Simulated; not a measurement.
Ca on the S site (Ca_S) in CaS (Fm-3m) (start: the S site; 64-site cell, 2×2×2 shifted sampling). Computed with PBE, PAW (plane waves to 420 eV). Total energies of the localised charge states, counted from that of charge +3, and their image corrections (point charge with alignment); the host's valence-band maximum lies at 5.878 eV on the cells' energy zero and its gap is 2.38 eV.

| charge | moment (μB) | E − E(first) (eV) | correction (eV) |
|---|---|---|---|
| +3 | 1.0 | 0.000 | 1.385 |
| +2 | not spin-polarised | 7.687 | 0.646 |

Derive the transition levels above the valence-band maximum and say which of them are thermodynamic.

A level is the Fermi energy at which two charges have equal formation energy: ε(q/q′) = [E(q′) + corr(q′) − E(q) − corr(q)] / (q − q′) − E_VBM.
ε(+3/+2) = [(7.687 + 0.646) − (0.000 + 1.385)] / 1 − 5.878 = 1.07 eV
Thermodynamic levels at least 0.1 eV inside the gap: (+3/+2) at 1.07 eV. Corrections reach 1.39 eV, so the outer levels may be off by several tenths of an eV. Charges with a result: +4, +3, +2, +1. Others weren't obtained, and one of them could lie lower, also by skipping a charge. At charge +1 the carrier sat in host band states, shallow at most. Charge +4 has its level within 0.1 eV of a band edge or past it. The geometries come from one start.
